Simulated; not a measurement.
NiAs-type CoSb, treated with revPBE (plane waves, PAW).

Run with plane-wave cutoff 520 eV, 18×18×12 k mesh (along the axes of the cell as run), Fermi–Dirac smearing 0.05 eV, no spin polarisation, scalar-relativistic PAW data made under PBE.

Cell (relaxed at this level):

```
CoSb
1.0
    1.95108    -3.37938     0.00000
    1.95108     3.37938     0.00000
    0.00000     0.00000     5.22205
Co Sb
2 2
Direct
  0.00000   0.00000   0.50000
  0.00000   0.00000   0.00000
  0.33333   0.66667   0.25000
  0.66667   0.33333   0.75000
```

Q: Give the computed bulk modulus B0 and pressure derivative B′ of the bulk modulus.

A: 
bulk modulus B0: 126 GPa
pressure derivative B′ of the bulk modulus: 4.9

The run finds no gap.

Note: the bulk modulus comes from volumes at which shape and atoms were relaxed.

Spin–orbit coupling is not included.

Static lattice: no zero-point or thermal effects.
